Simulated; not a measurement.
End structure of a Zr slab with (0001) or (111) faces (9 atoms a cell, 9 planes), at the in-plane lattice given:

```yaml
crystal:
  lattice:
    - [3.23000, 0.00000, 0.00000]
    - [1.61500, 2.79726, 0.00000]
    - [0.00000, 0.00000, 38.00000]
  atoms:
    - { symbol: Zr, position: [0.00000, 0.00000, 0.21160] }
    - { symbol: Zr, position: [0.66667, 0.66667, 0.27568] }
    - { symbol: Zr, position: [0.00000, 0.00000, 0.34510] }
    - { symbol: Zr, position: [0.66667, 0.66667, 0.41327] }
    - { symbol: Zr, position: [0.00000, 0.00000, 0.48134] }
    - { symbol: Zr, position: [0.66667, 0.66667, 0.54940] }
    - { symbol: Zr, position: [0.00000, 0.00000, 0.61757] }
    - { symbol: Zr, position: [0.66667, 0.66667, 0.68699] }
    - { symbol: Zr, position: [0.00000, 0.00000, 0.75107] }
```

Slab: 9 atoms; k 12x12x1, smearing 0.1 eV, dipole-corrected; single point; on the structure that PBE left under its start's symmetry; no spin, no spin-orbit, no U.

### Question
What work function of the top face does r2SCAN, at the PBE geometry give?

### Answer
4.26 eV
